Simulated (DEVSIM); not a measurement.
System: In0.49Ga0.51P p-i-n diode, at 250 K.

```tsv
layer (left to right)	material	thickness (μm)	Nd (cm⁻³)	Na (cm⁻³)	τn (s)	τp (s)
1	In0.49Ga0.51P	0.390	-	1.3e17	5.8e-10	5.8e-10
2	In0.49Ga0.51P	20.0	6.2e12	-	5.8e-10	5.8e-10
3	In0.49Ga0.51P	4.50	1.2e17	-	5.8e-10	5.8e-10
```

Left contact: ohmic. Right contact: ohmic. Voltage is applied to the left contact. Recombination: SRH at mid-gap, radiative. Mobility is constant in doping.

Constants are typed, rounded textbook-type inputs, not results; the design itself was drawn at random and stands for no fabricated device. Values at 300 K; Nc and Nv go as T^1.5, mobilities as T to minus their exponent, the gap by Varshni's rule with the affinity fixed.

| parameter | In0.49Ga0.51P |
|---|---|
| gap (eV) | 1.89 |
| affinity (eV) | 4 |
| permittivity | 11.8 |
| Nc (cm⁻³) | 9e17 |
| Nv (cm⁻³) | 1.3e19 |
| μn (cm²/Vs) | 1500 |
| μp (cm²/Vs) | 80 |
| T exponent of μn | 1.66 |
| T exponent of μp | 2 |
| B (cm³/s) | 1e-10 |
| Varshni α (eV/K) | 0.0005 |
| Varshni β (K) | 250 |

Simulated with DEVSIM: 1D drift-diffusion, Boltzmann statistics, complete ionisation; no tunnelling, impact ionisation, image-force lowering or self-heating.

Question: Tabulate band edges, carrier densities and field at zero bias.

Answer: Energies count from the Fermi level of the right contact; mesh points crowd at the junctions.

```csv
x (μm),Ec (eV),Ev (eV),n (cm⁻³),p (cm⁻³),field (V/cm)
0.000,1.816,-0.093,< 1e2,1.3e17,≈ 0
0.04723,1.816,-0.093,< 1e2,1.3e17,≈ 0
0.1755,1.816,-0.093,< 1e2,1.3e17,≈ 0
0.3263,1.816,-0.093,< 1e2,1.3e17,-56
0.3931,1.789,-0.121,< 1e2,3.7e16,-16000
0.4510,1.739,-0.170,< 1e2,3.7e15,-5200
0.6319,1.684,-0.225,< 1e2,2.8e14,-2100
1.566,1.529,-0.381,< 1e2,2.1e11,-1600
4.118,1.163,-0.746,< 1e2,9000,-1300
11.54,0.453,-1.457,5.1e8,< 1e2,-600
17.58,0.250,-1.659,6.2e12,< 1e2,-140
19.79,0.195,-1.714,7.9e13,< 1e2,-630
20.21,0.148,-1.761,7.0e14,< 1e2,-2100
20.35,0.100,-1.809,6.6e15,< 1e2,-6600
20.41,0.043,-1.866,9.1e16,< 1e2,-5300
20.49,0.038,-1.872,1.2e17,< 1e2,≈ 0
20.74,0.038,-1.872,1.2e17,< 1e2,≈ 0
21.54,0.038,-1.872,1.2e17,< 1e2,≈ 0
23.90,0.038,-1.872,1.2e17,< 1e2,≈ 0
24.59,0.038,-1.872,1.2e17,< 1e2,≈ 0
24.81,0.038,-1.872,1.2e17,< 1e2,≈ 0
24.89,0.038,-1.872,1.2e17,< 1e2,≈ 0
```
